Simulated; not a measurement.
## BN (P6₃/mmc, No. 194, 4 atoms in the cell; start mp-7991): properties by level of theory

| level (code) | lattice parameter a (Å) | c axis length (Å) |
|---|---|---|
| LDA | 2.488 | 7.087 |
| PBE | 2.512 | 8.984 |
| PBEsol | 2.504 | 8.063 |
| PBE-D4 | 2.506 | 7.024 |
| r²SCAN+rVV10 | 2.499 | 7.004 |

Caveats: the relaxation could not lower the start's symmetry, so the cell can be a saddle point above a distorted one (LDA, PBE, PBEsol, PBE-D4, r²SCAN+rVV10). The program's density-functional and Hartree–Fock values are scalar-relativistic unless marked +SOC, with PAW data made under PBE.

This is a hypothetical stacking of flat BN layers: N sits above N, and B above the ring centres of the next layer. Ordinary hexagonal BN has the same space group but stacks B above N, with a shorter c axis. PBE without dispersion hardly binds the layers, so its c is only loosely fixed.

The computed numbers hold no vibrational or temperature effects.

A start named mp-… is a Materials Project structure, which need not be a measured phase.

The program is a code for electronic structure.
